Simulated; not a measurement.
Consider PbI2 in the CdI2 type structure (space group P-3m1, No. 164).

```xyz
3
Lattice="4.5599 0.0000 0.0000 -2.2800 3.9490 0.0000 0.0000 0.0000 7.0539" Properties=species:S:1:pos:R:3 pbc="T T T"
Pb     0.0000     0.0000     0.0000
I      0.0000     2.6327     1.8814
I      2.2800     1.3163     5.1725
```

Cartesian axes are those of the cell as printed.

The values are results of r2SCAN+rVV10, without spin-orbit coupling, not measurements.

Before the change:

- Pressure = 0.00 GPa
- Electron mass = 1.3 mₑ along k, 0.24 mₑ across (at A)
- Band gap = 2.58 eV

Modification: the symmetric strain tensor [0.0012 0.0011 0.0022; 0.0011 -0.0155 0.0020; 0.0022 0.0020 -0.0202]; the atoms relax in the strained cell.

**Question.** Estimate the effect on the pressure, electron mass and band gap.

**Answer.** The pressure (mean of the normal stresses, compression positive) goes from zero to 0.57 GPa; the electron mass goes from 1.3 mₑ along k, 0.24 mₑ across (at A) to 0.22 mₑ along x, 0.25 mₑ along y, 1.2 mₑ along z (at A); the band gap shrinks by 0.09 eV to 2.49 eV.

With I and Pb present, leaving out spin-orbit coupling can change the band edges. Effective masses come from finite differences of ±0.01 Å⁻¹. Along k means along the line from Γ to the band edge. Whether these cells are dynamically stable was not tested.
